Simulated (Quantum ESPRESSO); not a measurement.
## Parameter sweep on PbTiO₃ (Pm-3m, 5 atoms in the cell)

```yaml
crystal:
  lattice:
    - [3.90847, 0.00000, 0.00000]
    - [0.00000, 3.90847, 0.00000]
    - [0.00000, 0.00000, 3.90847]
  atoms:
    - { symbol: Ti, position: [0.50000, 0.50000, 0.50000] }
    - { symbol: Pb, position: [0.00000, 0.00000, 0.00000] }
    - { symbol: O, position: [0.50000, 0.00000, 0.50000] }
    - { symbol: O, position: [0.00000, 0.50000, 0.50000] }
    - { symbol: O, position: [0.50000, 0.50000, 0.00000] }
```

Base run A: PBE, SSSP 1.1.2 efficiency (PBE) pseudopotentials (Quantum ESPRESSO), self-consistent single point.

Its settings: ecutwfc = 55 Ry; ecutrho = 440 Ry; occupations = smearing; smearing = gauss; degauss = 0.00147 Ry; K_POINTS = automatic 5 5 5 0 0 0; conv_thr = 1e-10 Ry; mixing_beta = 0.7.

The starting cell has typed, rounded lattice constants, without a prior relaxation at this level. Its lattice was rescaled by a random factor within 2.5 % of one. Spin polarisation is off, so a magnetic state, if there is one, cannot be reached. In the base run, with a pressure of about 8 GPa the cell is away from its equilibrium volume at this level.

ΔF is the free energy per atom less that of run A. 

```json
[
 {"run": "A", "mixing_beta": "0.7", "ΔF (meV/atom)": "0.00", "pressure (GPa)": "8.27", "iterations": "12"},
 {"run": "B", "mixing_beta": "0.05", "ΔF (meV/atom)": "0.00", "pressure (GPa)": "8.27", "iterations": "40"},
 {"run": "C", "mixing_beta": "0.1", "ΔF (meV/atom)": "0.00", "pressure (GPa)": "8.27", "iterations": "48"},
 {"run": "D", "mixing_beta": "0.2", "ΔF (meV/atom)": "0.00", "pressure (GPa)": "8.27", "iterations": "21"},
 {"run": "E", "mixing_beta": "0.3", "ΔF (meV/atom)": "0.00", "pressure (GPa)": "8.27", "iterations": "19"},
 {"run": "F", "mixing_beta": "0.4", "ΔF (meV/atom)": "0.00", "pressure (GPa)": "8.27", "iterations": "17"},
 {"run": "G", "mixing_beta": "0.5", "ΔF (meV/atom)": "0.00", "pressure (GPa)": "8.27", "iterations": "15"},
 {"run": "H", "mixing_beta": "0.6", "ΔF (meV/atom)": "0.00", "pressure (GPa)": "8.27", "iterations": "17"},
 {"run": "I", "mixing_beta": "0.8", "ΔF (meV/atom)": "0.00", "pressure (GPa)": "8.27", "iterations": "15"},
 {"run": "J", "mixing_beta": "0.9", "ΔF (meV/atom)": "0.00", "pressure (GPa)": "8.27", "iterations": "22"}
]
```

Runs B, C, D, E, F, G, H, I, J gave the same state as A (within 1 meV/atom). The fewest iterations to that state were 12 (A); the most were 48.
